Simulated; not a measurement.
ZnSe under load (space group F-43m), the program with PBEsol with spin-orbit coupling, rigid bands. Condition of this run: hydrostatic pressure 5 GPa (the target of the relaxation). Band gap 1.38 eV, N_c = 9.09e17 cm⁻³ and N_v = 2.22e19 cm⁻³ at 300 K, conductivity masses of 0.112 mₑ (electrons) and 0.601 mₑ (holes). Take k_BT = 0.02585 eV.

**Question.** Find the intrinsic carrier density and the intrinsic Fermi level.

**Answer.** n_i = √(N_c N_v) exp(−E_g/2k_BT) = 4.49e18 × exp(−26.69) = 1.2e7 cm⁻³. The level lies (k_BT/2) ln(N_v/N_c) = 41 meV from mid-gap (positive towards the conduction band). Each 0.1 eV added to the gap lowers n_i by a factor of 6.9.

**Question.** A film of it is 3 nm thick. Estimate the confinement energies in an infinite well.

**Answer.** ħ²π²/(2m t²) = 0.376 eV·nm²/(m/mₑ × t²) gives 373 meV for electrons and 69.5 meV for holes, so the gap would widen to about 1.82 eV. Finite barriers and nonparabolic bands lower this, and with several valleys or bands the heaviest mass along the normal sets the lowest level, not this average.

**Question.** What thermal injection velocity √(2k_BT/πm) limits a ballistic channel?

**Answer.** 1.61e7 cm/s for electrons and 6.94e6 cm/s for holes, a ratio of √(m_h/m_e) = 2.32, for dilute carriers.

Rigid bands with the computed gap; masses take one relaxation time for all states.
